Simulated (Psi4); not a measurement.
Psi4 1.11, B3LYP/def2-svp: perfluoro-THF (FC1(F)OC(F)(F)C(F)(F)C1(F)F), 13 atoms. The geometry is a generated start, not checked to be a minimum at this level.

```
Quantity                              Value
--------------------------  ---------------
task                                 energy
method                                b3lyp
basis                              def2-svp
memory                                 3 GB
maxiter                                 100
keys of the molecule block      symmetry c1
scf_type                       df (default)
e_convergence               1e-06 (default)
d_convergence               1e-06 (default)
dft_radial_points              75 (default)
dft_spherical_points          302 (default)
basis functions                         182
grid points                          272263
```

```xyz
13

F      2.3732     0.7216    -0.2042
C      1.3128     0.1211     0.3245
F      1.7682    -0.7311     1.2515
O      0.4836     1.0556     0.9017
C     -0.8416     0.9072     0.5584
F     -1.5989     0.9536     1.6485
F     -1.2310     1.9148    -0.2322
C     -0.9716    -0.4535    -0.2005
F     -1.9059    -0.4235    -1.1518
F     -1.2829    -1.4357     0.6590
C      0.4678    -0.6466    -0.7439
F      0.5958    -0.0592    -1.9441
F      0.8304    -1.9242    -0.8669
```

With the defaults (diis = true, scf_initial_accelerator = adiis, damping_percentage = 0, guess = auto, which took SAD, level_shift = 0, level_shift_cutoff = 0.01, soscf = false, diis_start = 1, diis_max_vecs = 10) it converges in 8 SCF iterations. One run each on 2 threads, with these changes:
- diis_max_vecs = 20
- guess = modhuckel
- guess = core
- diis_start = 4
- diis = false, scf_initial_accelerator = none, damping_percentage = 60
- scf_initial_accelerator = none
- level_shift = 0.1, level_shift_cutoff = 0.001
- guess = huckel
- soscf = true

**Question.** Which of these changes keep the SCF from converging, or lead it to another solution?

**Answer.** No convergence: diis = false, scf_initial_accelerator = none, damping_percentage = 60 (the run ends without SCF convergence in 100 iterations). The rest reach the solution of the defaults.

| setting | SCF iterations | JK calls | end |
|---|---|---|---|
| soscf = true | 5 | 16 | same solution |
| the defaults | 8 | 9 | same solution |
| level_shift = 0.1, level_shift_cutoff = 0.001 | 8 | 9 | same solution |
| diis_max_vecs = 20 | 8 | 9 | same solution |
| scf_initial_accelerator = none | 8 | 9 | same solution |
| guess = modhuckel | 10 | 29 | same solution |
| guess = huckel | 10 | 29 | same solution |
| diis_start = 4 | 12 | 13 | same solution |
| guess = core | 15 | 15 | same solution |
| diis = false, scf_initial_accelerator = none, damping_percentage = 60 | 100 | 101 | no convergence |

An SOSCF iteration holds several JK calls; a Hückel guess adds calls on atoms.
